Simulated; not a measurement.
System: theta Al₂O₃ (model structure). Method: PBE-D3(BJ) (plane waves, PAW).

Numerical settings: plane-wave cutoff 500 eV, 12×12×6 k mesh (along the axes of the cell as run), gaussian smearing 0.02 eV, scalar-relativistic PAW data made under PBE.

Cell (relaxed at this level):

```cif
data_Al4O6
_chemical_formula_sum 'Al4 O6'
_space_group_name_H-M_alt 'P 1'
_space_group_IT_number 1
_cell_length_a 6.09349
_cell_length_b 6.09349
_cell_length_c 5.64470
_cell_angle_alpha 76.375
_cell_angle_beta 103.625
_cell_angle_gamma 152.240
loop_
_space_group_symop_operation_xyz
  'x, y, z'
loop_
_atom_site_label
_atom_site_type_symbol
_atom_site_fract_x
_atom_site_fract_y
_atom_site_fract_z
_atom_site_occupancy
Al1 Al 0.90922 0.09078 0.20390 1
Al2 Al 0.09078 0.90922 0.79610 1
Al3 Al 0.34189 0.65811 0.68319 1
Al4 Al 0.65811 0.34189 0.31681 1
O1 O 0.83811 0.16189 0.89096 1
O2 O 0.16189 0.83811 0.10904 1
O3 O 0.82682 0.17318 0.43394 1
O4 O 0.17318 0.82682 0.56606 1
O5 O 0.50495 0.49505 0.74337 1
O6 O 0.49505 0.50495 0.25663 1
```

Problem. Predict the band gap.

Solution. 
band gap: 4.63 eV (on the SCF k mesh)

Note: the relaxation could raise the start's symmetry but not lower it, so the cell can be a saddle point.

Static lattice: no zero-point or thermal effects.

Computing time: roughly 7 core-minutes.

A model structure was made by putting elements into a prototype or built by hand; it is no filed structure, need not be a known phase, and can be a saddle point held by its symmetry.
